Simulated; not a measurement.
ScGeO₃ (model structure, started from the PbTiO3 type, P4mm, No. 99, 5 atoms in the cell)

Level of theory: LDA (plane waves, PAW).

Numerical settings: plane-wave cutoff 520 eV, 14×14×12 k mesh (along the axes of the cell as run), Fermi–Dirac smearing 0.05 eV, scalar-relativistic PAW data made under PBE.

Cell (relaxed at this level):

```xyz
5
Lattice="3.5543 0.0000 0.0000 0.0000 3.5543 0.0000 0.0000 0.0000 4.9055" Properties=species:S:1:pos:R:3 pbc="T T T"
Sc     1.7771     1.7771     3.0261
Ge     0.0000     0.0000     1.0855
O      0.0000     1.7771     2.0774
O      1.7771     0.0000     2.0774
O      1.7771     1.7771     4.9304
```

band gap: zero (no gap)
bulk modulus: 101 GPa

Note: the bulk modulus is −V dP/dV from two relaxed cells at ±2 % in volume; the relaxation could raise the start's symmetry but not lower it, so the cell can be a saddle point.

The runs were not spin-polarised, so a magnetic state was not tried; with an odd number of electrons in the cell, such a run can't give a gap. Spin–orbit coupling is not included.

The computed numbers hold no vibrational or temperature effects.

The relaxation of the cell took around 8 core-minutes (rough), without the two further cells for the bulk modulus.

A model structure was made by putting elements into a prototype or built by hand; it is no filed structure, need not be a known phase, and can be a saddle point held by its symmetry.
